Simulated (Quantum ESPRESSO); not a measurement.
Troubleshooting Quantum ESPRESSO: a failed run on InBi (P4/nmm, 4 atoms in the cell). The aim is a self-consistent single point with DFT, LDA (PW92), plane waves, PseudoDojo standard norm-conserving (LDA) pseudopotentials.

Cell that was meant: a = 4.7424 Å, b = 4.7424 Å, c = 5.3003 Å, α = 90.00°, β = 90.00°, γ = 90.00°.

Part of the input:

```fortran
&control
 calc = 'scf'
 prefix = 'pwscf'
 outdir = './tmp/'
 pseudo_dir = './'
```

Output, abridged:

```
     This program is part of the open-source Quantum ESPRESSO suite
     for quantum simulation of materials; please cite

 %%%%%%%%%%%%%%%%%%%%%%%%%%%%%%%%%%%%%%%%%%%%%%%%%%%%%%%%%%%%%%%%%%%%%%%%%%%%%%
     Error in routine  read_namelists (1):
      bad line in namelist &control: " calc = 'scf'" (error could be in the previous line)
 %%%%%%%%%%%%%%%%%%%%%%%%%%%%%%%%%%%%%%%%%%%%%%%%%%%%%%%%%%%%%%%%%%%%%%%%%%%%%%

     stopping ...
```

### Question
From the messages shown, name the fault and mend the input.

### Answer
The fault is a keyword that the program does not know. The program does not know a key of this name. To fix it, use the program's own name for the key. The program stopped before any SCF iteration.

An input that runs soundly differs in these lines (not the only fix; some lines may just follow from the change or write a value another way):
```diff
- calc = 'scf'
+ calculation = 'scf'
```

With that input, the run converged in 8 iterations: free energy E − TS -8050.1771 eV; Fermi level (on the code's own zero) 10.35 eV; pressure -3.03 GPa; largest force (vector length) 0.009 eV/Å (DFT, LDA (PW92), plane waves, PseudoDojo standard norm-conserving (LDA) pseudopotentials).

On the sound input: the starting cell comes from a database of computed structures (which also holds hypothetical and non-ambient phases and stackings), without a prior relaxation at this level. It is not the known PbO-type structure of InBi, which has the same space group, but a different arrangement with nearly flat In layers between flat Bi layers. With a pressure of about -3 GPa the cell is away from its equilibrium volume at this level.
